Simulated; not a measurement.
Seebeck coefficient (μV/K, mean over directions) of p-type LaOF (P4/nmm) against carrier density, PBEsol, rigid bands. Computed gap 4.61 eV; densities at which minority carriers matter at this gap, or further valleys turn the trend, are left out. Conductivity mass 2.4 mₑ (harmonic mean over directions), N_v = 5.0e20 cm⁻³ at 300 K.

| hole density | 300 K | 500 K |
|---|---|---|
| 1e16 cm⁻³ | 1137 | 1195 |
| 1e17 cm⁻³ | … | 997 |
| 1e18 cm⁻³ | 740 | 798 |
| 3e18 cm⁻³ | 645 | 704 |
| 1e19 cm⁻³ | … | 600 |
| 3e19 cm⁻³ | 447 | 505 |
| 1e20 cm⁻³ | … | 402 |
| 3e20 cm⁻³ | 253 | 309 |
| 1e21 cm⁻³ | 159 | 209 |

Q: What belongs in the gaps?

A: 
- 1e17 cm⁻³, 300 K: 938
- 1e19 cm⁻³, 300 K: 541
- 1e20 cm⁻³, 300 K: 345

Rigid bands with a gap fixed in temperature, one relaxation time for all states, no polarons or phonon drag, and whether or not such doping can be reached. Spin-orbit coupling is left out; where it splits the top of the valence band, N_v and the p-type Seebeck coefficient come out somewhat high without it.

Computed structure with no diffraction record at hand here (it may be known, metastable or hypothetical): LaOF (P4/nmm).
